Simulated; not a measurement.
F on the 1x1 (001) (indexed on the two-atom tetragonal cell) surface of TiAl (cut with top plane Ti), one in a 1x1 cell, energies for each (8.0 Å²). Energies are against ½ F2(g), without zero-point or thermal terms; each row is named by its start.

The numbers are results of PBE (plane waves to 420 eV, PAW), not measurements.

Slab: 5 atoms (three Ti and two Al layers), 7.9 Å thick at the start under the adsorbate (thin: gaps and levels are the slab's own); k 10x10x1, smearing 0.1 eV, dipole-corrected; 2 atoms held, the rest relaxed; each run with such symmetry as its start has; no spin, no spin-orbit, no U, no dispersion correction.

A negative adsorption energy means that the adsorbate is more stable on the surface than in its reference. Heights count from the host atoms within 0.3 Å of the top one.

```csv
starting site,E_ads (eV),height (Å),nearest host atom (Å),bonded to,Δ work function (eV),lateral drift (Å)
top Ti,-4.55,1.75,Ti 1.75,Ti,___,0.0
hollow Ti-Ti-Ti-Ti over Al at depth 1.9 Å,-4.83,1.16,Ti 2.31,Ti,___,0.0
bridge Ti-Ti (span 2.8 Å),___,1.40,Ti 1.99,Ti,1.20,0.0
```

### Question
Some entries are withheld; supply them.

### Answer

- top Ti, Δ work function (eV): 2.85
- hollow Ti-Ti-Ti-Ti over Al at depth 1.9 Å, Δ work function (eV): -0.04
- bridge Ti-Ti (span 2.8 Å), E_ads (eV): -5.02
